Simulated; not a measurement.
# KI: pressure series

The parent structure is KI in the rock salt structure (space group Fm-3m, No. 225; a = 7.181 Å).

Cell and atoms are relaxed at each pressure.

All numbers come from PBE, without spin-orbit coupling.

```json
[
 {"change": "base", "band gap": "3.86 eV", "gap character": "direct at Γ", "volume per atom": "46.29 Å³", "smallest direct gap": "3.86 eV"},
 {"change": "pressure −1 GPa", "band gap": "3.59 eV", "gap character": "direct at Γ", "volume per atom": "52.71 Å³", "smallest direct gap": "–"},
 {"change": "pressure 3 GPa", "band gap": "4.31 eV", "gap character": "direct at Γ", "volume per atom": "38.59 Å³", "smallest direct gap": "–"},
 {"change": "pressure 7 GPa", "band gap": "4.33 eV", "gap character": "indirect, Γ → X", "volume per atom": "33.89 Å³", "smallest direct gap": "4.71 eV"},
 {"change": "pressure 15 GPa", "band gap": "3.78 eV", "gap character": "indirect, Γ → X", "volume per atom": "29.11 Å³", "smallest direct gap": "4.41 eV"},
 {"change": "pressure 30 GPa", "band gap": "2.99 eV", "gap character": "indirect, Γ → X", "volume per atom": "24.68 Å³", "smallest direct gap": "3.71 eV"},
 {"change": "pressure 50 GPa", "band gap": "2.14 eV", "gap character": "indirect, Γ → X", "volume per atom": "21.51 Å³", "smallest direct gap": "2.93 eV"},
 {"change": "pressure 75 GPa", "band gap": "…", "gap character": "indirect, Γ → X", "volume per atom": "…", "smallest direct gap": "…"},
 {"change": "pressure 100 GPa", "band gap": "0.51 eV", "gap character": "indirect, Γ → X", "volume per atom": "17.46 Å³", "smallest direct gap": "1.31 eV"}
]
```

What belongs in the blanks?


- pressure 75 GPa, band gap: 1.27 eV
- pressure 75 GPa, volume per atom: 19.11 Å³
- pressure 75 GPa, smallest direct gap: 2.07 eV

Spin-orbit coupling, missing from the scalar runs, can matter with I. Load acts through the strain it causes; cell and atoms are relaxed under it. Stability against distortions was not tested. The rock salt structure was kept at every pressure. Real KI changes to the CsCl structure already under modest pressure, so the rows from 3 GPa up describe a hypothetical compressed rock salt phase.
